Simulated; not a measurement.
```xyz
40
Lattice="6.3080 0.0000 0.0000 -3.1540 5.4629 0.0000 0.0000 0.0000 30.0050" Properties=species:S:1:pos:R:3 pbc="T T T"
S      1.5875     0.9032     9.4638
S      0.0000     3.6419     9.4540
S      4.7321     0.9232     9.4638
S      3.1424     3.6365     9.4638
Mo     0.0121     1.8256    11.0157
Mo    -1.5790     4.5396    11.0157
Mo     3.1540     1.8210    11.0478
Mo     1.5669     4.5605    11.0157
S      1.5646     0.8751    12.6088
S      0.0000     3.6419    12.6756
S      4.7678     0.9174    12.6088
S      3.1296     3.6703    12.6088
Co     2.7401     4.1340    14.7435
Co     5.3640     1.0229    14.7435
Co    -1.3309     3.3872    14.7800
Co     1.3578     0.3060    14.7435
Co     0.8860     2.6166    14.7800
Co     0.4449     4.9219    14.7800
Co     3.1540     1.8210    14.8379
Co     1.8097     5.1967    16.7533
Co     4.5110     2.0819    16.7739
Co    -2.2513     4.4318    16.7533
Co     0.4416     1.2972    16.7533
Co     0.0000     3.6419    16.7695
Co     2.7014     0.5153    16.7739
Co     2.2495     2.8657    16.7739
Co     2.7034     4.1622    18.8471
Co     5.4068     1.0405    18.8471
Co    -1.3517     3.3818    18.8485
Co     1.3517     0.2601    18.8471
Co     0.9011     2.6014    18.8485
Co     0.4506     4.9426    18.8485
Co     3.1540     1.8210    18.8456
Co     1.8023     5.2027    20.8464
Co     4.5057     2.0811    20.8487
Co    -2.2528     4.4223    20.8464
Co     0.4506     1.3007    20.8464
Co     0.0000     3.6419    20.8508
Co     2.7034     0.5203    20.8487
Co     2.2528     2.8615    20.8487
```
Starting moments (μB, in the order of the record's atoms S S S S Mo Mo Mo Mo S S S S Co Co Co Co Co Co Co Co Co Co Co Co Co Co Co Co Co Co Co Co Co Co Co Co Co Co Co Co): 0.0 0.0 0.0 0.0 0.0 0.0 0.0 0.0 0.0 0.0 0.0 0.0 1.7 1.7 1.7 1.7 1.7 1.7 1.7 1.7 1.7 1.7 1.7 1.7 1.7 1.7 1.7 1.7 1.7 1.7 1.7 1.7 1.7 1.7 1.7 1.7 1.7 1.7 1.7 1.7.

These are PBE+D3(BJ) (plane waves to 420 eV, PAW) values and carry that method's errors. No spin–orbit coupling. Its k-point mesh 6×6×1, Fermi–Dirac width 0.05 eV. A dipole correction is on.

### Question
Name the layers and their stacking, and give its binding and band alignment.

### Answer
Co-slab (√7×√7) on MoS2 (2×2), started at antiparallel, no shift (MoS2 trigonal-prismatic (1H); layers strained to one cell; started ferromagnetic); the local minimum reached from a spacing of 2.9 Å, and another start can end elsewhere.
```
Quantity                                                                                                                                                                  Result
----------------------------------------------------------------------------------  --------------------------------------------------------------------------------------------
step of the vacuum level across the stack (top less bottom)                                                                                                             +0.33 eV
in-plane strain of Co-slab against the same thin slab relaxed alone                                                                                                       -2.5 %
interaction energy of the frozen layers                                                                                                                            -107.5 meV/Å²
interaction energy without the D3 term at this geometry                                                                                                             -31.1 meV/Å²
work functions of the lower and upper faces                                                                                                                     4.83 and 5.16 eV
estimate of the barrier from a rigid shift of the sheet's edges                     withheld, since binding this strong or this close can mix the sheet's bands with the metal's
work function of the free Co-slab face                                                                                                                                   5.12 eV
electron barrier by the Schottky–Mott rule, from the layers frozen as in the stack                                                                                       1.02 eV
```
